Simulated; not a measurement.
We look at the surface energy of the Rh(111) slab, the mean of its two faces. Reaction: 9 Rh (fcc) → cell A.

A: a slab of Rh (fcc, Fm-3m) cut along (111), 9 atoms, hexagonal cell of 2.71 Å (6.4 Å²), symmetry P-3m1, 17.6 Å thick under 16 Å of vacuum, in-plane vectors held at the crystal's; planes from bottom to top: Rh × 9; all atoms within 0.5 Å of the crystal's sites, so no reconstruction; spin state with PBE: run without spin.

The program with PAW potentials; structures come from PBE relaxations, nuclei static, no net charge. The program runs with its default PAW set. Other levels take these structures. The lattices are those relaxed with PBE, so at other levels the solids can be strained, which adds to the spread. A dispersion term (D3(BJ), or D4 for r2SCAN) was computed beside these levels and is taken off wherever the name lacks it.

Measured surface energy, not of this face alone: 2.70 J/m² (liquid surface tension extrapolated to 0 K by a phenomenological method; average over faces; as tabulated in Patra and co-workers, 2017, arXiv:1702.08515). It is no value for one ideal face, so it sets the scale and ranks no level.

Question: What do the levels (PBE, LDA, PBEsol, RPBE, r2SCAN) give beside the measured value?

Answer: 
| Level | computed (J/m²) | computed less measured |
|---|---|---|
| PBE | 2.05 | -0.65 |
| LDA | 2.63 | -0.07 |
| PBEsol | 2.45 | -0.25 |
| RPBE | 1.81 | -0.89 |
| r2SCAN | 2.28 | -0.42 |

The levels span 0.82 J/m², from RPBE (1.81) to LDA (2.63).
